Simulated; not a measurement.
Related cells compared by their work function (top / bottom face where they differ).

Cell A: a slab of Mg (hcp, P6₃/mmc) cut along (0001), 24 atoms, hexagonal cell of 6.39 Å (35.4 Å²), symmetry P-3m1 within 0.02 Å, 13.1 Å thick under 16 Å of vacuum, in-plane vectors held at the crystal's; planes from bottom to top: Mg4 × 6; all atoms within 0.5 Å of the crystal's sites, so no reconstruction; spin state with PBE: run without spin, k-point mesh 9×9×1.
```xyz
24
Lattice="6.3900 0.0000 0.0000 -3.1950 5.5339 0.0000 0.0000 0.0000 28.9908" Properties=species:S:1:pos:R:3 pbc="T T T"
Mg     0.0000     1.8446     7.9698
Mg     1.5975     0.9223    10.5995
Mg     0.0000     1.8446    13.2008
Mg     1.5975     0.9223    15.7900
Mg     0.0000     1.8446    18.3914
Mg     1.5975     0.9223    21.0210
Mg    -1.5975     4.6116     7.9698
Mg     0.0000     3.6892    10.5995
Mg    -1.5975     4.6116    13.2008
Mg     0.0000     3.6892    15.7900
Mg    -1.5975     4.6116    18.3914
Mg     0.0000     3.6892    21.0210
Mg     3.1950     1.8446     7.9698
Mg     4.7925     0.9223    10.5995
Mg     3.1950     1.8446    13.2008
Mg     4.7925     0.9223    15.7900
Mg     3.1950     1.8446    18.3914
Mg     4.7925     0.9223    21.0210
Mg     1.5975     4.6116     7.9698
Mg     3.1950     3.6892    10.5995
Mg     1.5975     4.6116    13.2008
Mg     3.1950     3.6892    15.7900
Mg     1.5975     4.6116    18.3914
Mg     3.1950     3.6892    21.0210
```

Cell B: a slab of Y (hcp, P6₃/mmc) cut along (0001), 24 atoms, hexagonal cell of 7.31 Å (46.2 Å²), symmetry P-3m1 within 0.02 Å, 14.1 Å thick under 16 Å of vacuum, in-plane vectors held at the crystal's; planes from bottom to top: Y4 × 6; all atoms within 0.5 Å of the crystal's sites, so no reconstruction; spin state with PBE: run without spin, k-point mesh 7×7×1.
```
Y
1.0
    7.30508     0.00000     0.00000
   -3.65254     6.32638     0.00000
    0.00000     0.00000    30.25786
Y
24
Direct
  0.16667   0.33333   0.26643
  0.33333   0.16667   0.35802
  0.16667   0.33333   0.45292
  0.33333   0.16667   0.54708
  0.16667   0.33333   0.64198
  0.33333   0.16667   0.73357
  0.16667   0.83333   0.26643
  0.33333   0.66667   0.35802
  0.16667   0.83333   0.45292
  0.33333   0.66667   0.54708
  0.16667   0.83333   0.64198
  0.33333   0.66667   0.73357
  0.66667   0.33333   0.26643
  0.83333   0.16667   0.35802
  0.66667   0.33333   0.45292
  0.83333   0.16667   0.54708
  0.66667   0.33333   0.64198
  0.83333   0.16667   0.73357
  0.66667   0.83333   0.26643
  0.83333   0.66667   0.35802
  0.66667   0.83333   0.45292
  0.83333   0.66667   0.54708
  0.66667   0.83333   0.64198
  0.83333   0.66667   0.73357
```

Computed with an electronic-structure code (plane waves, PAW), its PAW set soft_1, cutoff 420 eV. The structures are at rest with PBE, within the held lattices. Neutral cells; Fermi-Dirac smearing of at most 0.10 eV in the solids, energies taken to zero width. Larger cells are relaxed from a start prepared with the learned potential CHGNet till forces fall under 0.03 eV/Å, which some starts already meet. Cells are local rest points, mostly with their start's symmetry. No correction for cell size. The runs are scalar-relativistic, without spin-orbit coupling. A dispersion term ran beside these levels; it doesn't touch the electrons. Vacuum level less Fermi level; the slabs are metallic.

**Question.** Give the work function (top / bottom face where they differ) (eV) at the level PBE, cell by cell.

**Answer.** 
| cell | PBE |
|---|---|
| A | 3.71 |
| B | 3.35 |

With PBE the top face's value of A exceeds that of B by 0.36 eV.

The program is an electronic-structure code.
